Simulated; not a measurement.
The reference is La2O3 (space group P-3m1, No. 164; a = 3.940 Å, c = 6.188 Å). Axes: x lies along a and z along c of the hexagonal cell.

The values are results of an electronic-structure code, PBE, PAW, cutoff 420 eV, spin-orbit coupling left out, earlier PAW set, not measurements.

Before the change:

- Smallest direct gap: 3.97 eV
- Band gap: 3.83 eV
- Shortest interatomic distance: 2.370 Å

The change: strain tensor (xx, yy, zz, yz, xz, xy) = (+0.60, +0.04, +0.91, +0.32, −0.15, −1.66) %, atoms relaxed at fixed cell.

**Question.** Estimate the effect on the smallest direct gap.

**Answer.** The smallest direct gap increases by 0.04 eV (3.97 eV → 4.01 eV).

**Question.** Predict the new stress.

**Answer.** The stress (xx, yy, zz, yz, xz, xy; compression positive) is (-2.06, -1.14, -1.59, -0.55, 1.27, 1.39) GPa.

**Question.** What does the calculation give for the largest internal atomic displacement after the change?

**Answer.** The largest internal atomic displacement amounts to 0.027 Å.

**Question.** What happens to the band gap?

**Answer.** The band gap falls by 0.086 eV (3.83 eV → 3.75 eV).

**Question.** Predict the new shortest interatomic distance.

**Answer.** The shortest interatomic distance goes up by 0.008 Å, from 2.370 Å to 2.378 Å.

Whether these cells are dynamically stable was not tested.
